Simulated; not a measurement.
Consider CdO in the rock salt structure (space group Fm-3m, No. 225; a = 4.6902 Å).

One thing is altered: cell and atoms relaxed at a pressure of 9 GPa.

Levels (PAW): PBEsol (420 eV, no spin-orbit coupling); r2SCAN (500 eV, spin-orbit coupling left out).

The geometry is relaxed with PBEsol.

| Property | Value |
|---|---|
| PBEsol pressure | 9.0 GPa |
| PBEsol band gap | zero |
| PBEsol gap character | absent |

With r2SCAN at the same geometry, the pressure rises by 2.1 GPa, from 9.0 GPa to 11.1 GPa; the band gap becomes 0.24 eV (PBEsol: zero); the gap character becomes indirect, L → Γ (PBEsol: absent); the electron mass is 0.16 mₑ (at Γ).

Single points use the geometry relaxed with PBEsol. Their cutoffs differ, which shifts pressures a little. The mesh was chosen for an insulator and is coarse for the gapless case. Load acts through the strain it causes; cell and atoms are relaxed under it. Masses are band curvatures over ±0.01 Å⁻¹ around the edge. Whether these cells are dynamically stable was not tested. No other phases were tried under pressure. All final runs are without spin polarisation. The zero or small gap of CdO can change with the level of theory.
